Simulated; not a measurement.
A structure of (Al,Ga)N alloy cell AlGaN2 (wurtzite start) off equilibrium:

```xyz
32
Lattice="6.3459 0.0001 0.0002 -3.1728 5.4958 -0.0002 0.0003 -0.0002 10.2430" Properties=species:S:1:pos:R:3 pbc="T T T"
Al    -0.0031     1.8280     0.0054
Ga     0.0036     1.8304     5.1075
Ga    -1.5893     4.5815     0.0257
Ga    -1.5897     4.5817     5.0694
Al     3.1764     1.8301     0.0106
Al     3.1673     1.8353     5.1020
Al     1.5884     4.5846     0.0054
Ga     1.5897     4.5776     5.1075
Al     1.5873     0.9247     2.5387
Ga     1.5947     0.9230     7.6944
Al     0.0065     3.6602     2.5246
Ga     0.0041     3.6616     7.7084
Ga     4.7580     0.9169     2.5329
Al     4.7527     0.9200     7.6983
Al     3.1659     3.6589     2.5387
Ga     3.1710     3.6534     7.6944
N      0.0324     1.8465     1.9101
N     -0.0339     1.8126     7.0794
N     -1.5899     4.5818     1.9903
N     -1.5836     4.5783     7.0397
N      3.1410     1.8505     1.9121
N      3.2068     1.8125     7.0215
N      1.5901     4.5446     1.9101
N      1.5864     4.6190     7.0794
N      1.6191     0.9427     4.4466
N      1.5900     0.9540     9.6572
N      0.0074     3.6597     4.4247
N      0.0323     3.6453     9.6683
N      4.7262     0.9353     4.4946
N      4.7573     0.9173     9.6253
N      3.1663     3.6224     4.4466
N      3.1419     3.6420     9.6572
```

Calculation: PBE (plane waves to 420 eV, PAW). No spin–orbit coupling. Its k-point mesh 4×4×2, Fermi–Dirac width 0.01 eV.

Problem. What forces act on the atoms (eV/Å, in the order given), and what is the pressure?

Solution. 
```json
[
 {"atom": "Al1", "Fx": "-0.005", "Fy": "-0.011", "Fz": "-0.096"},
 {"atom": "Ga2", "Fx": "-0.047", "Fy": "0.061", "Fz": "0.016"},
 {"atom": "Ga3", "Fx": "0.005", "Fy": "-0.003", "Fz": "-0.032"},
 {"atom": "Ga4", "Fx": "0.085", "Fy": "-0.049", "Fz": "0.106"},
 {"atom": "Al5", "Fx": "0.010", "Fy": "-0.006", "Fz": "-0.092"},
 {"atom": "Al6", "Fx": "0.065", "Fy": "-0.038", "Fz": "-0.010"},
 {"atom": "Al7", "Fx": "0.007", "Fy": "0.010", "Fz": "-0.096"},
 {"atom": "Ga8", "Fx": "-0.076", "Fy": "0.010", "Fz": "0.016"},
 {"atom": "Al9", "Fx": "0.024", "Fy": "0.007", "Fz": "-0.048"},
 {"atom": "Ga10", "Fx": "-0.034", "Fy": "-0.102", "Fz": "-0.130"},
 {"atom": "Al11", "Fx": "0.002", "Fy": "-0.001", "Fz": "-0.024"},
 {"atom": "Ga12", "Fx": "-0.067", "Fy": "0.039", "Fz": "-0.171"},
 {"atom": "Ga13", "Fx": "-0.008", "Fy": "0.004", "Fz": "0.080"},
 {"atom": "Al14", "Fx": "0.009", "Fy": "-0.005", "Fz": "-0.083"},
 {"atom": "Al15", "Fx": "0.006", "Fy": "-0.024", "Fz": "-0.048"},
 {"atom": "Ga16", "Fx": "0.072", "Fy": "0.081", "Fz": "-0.130"},
 {"atom": "N17", "Fx": "0.029", "Fy": "0.029", "Fz": "0.012"},
 {"atom": "N18", "Fx": "-0.017", "Fy": "-0.031", "Fz": "0.005"},
 {"atom": "N19", "Fx": "0.008", "Fy": "-0.004", "Fz": "0.147"},
 {"atom": "N20", "Fx": "-0.033", "Fy": "0.019", "Fz": "0.133"},
 {"atom": "N21", "Fx": "-0.049", "Fy": "0.028", "Fz": "-0.043"},
 {"atom": "N22", "Fx": "0.048", "Fy": "-0.028", "Fz": "-0.049"},
 {"atom": "N23", "Fx": "-0.011", "Fy": "-0.040", "Fz": "0.012"},
 {"atom": "N24", "Fx": "0.019", "Fy": "0.030", "Fz": "0.005"},
 {"atom": "N25", "Fx": "0.047", "Fy": "0.029", "Fz": "0.033"},
 {"atom": "N26", "Fx": "-0.004", "Fy": "0.041", "Fz": "0.101"},
 {"atom": "N27", "Fx": "-0.005", "Fy": "0.003", "Fz": "0.036"},
 {"atom": "N28", "Fx": "0.024", "Fy": "-0.014", "Fz": "0.104"},
 {"atom": "N29", "Fx": "-0.054", "Fy": "0.031", "Fz": "0.012"},
 {"atom": "N30", "Fx": "-0.009", "Fy": "0.005", "Fz": "0.102"},
 {"atom": "N31", "Fx": "-0.002", "Fy": "-0.055", "Fz": "0.033"},
 {"atom": "N32", "Fx": "-0.038", "Fy": "-0.017", "Fz": "0.101"}
]
```

Pressure: 0.56 GPa.
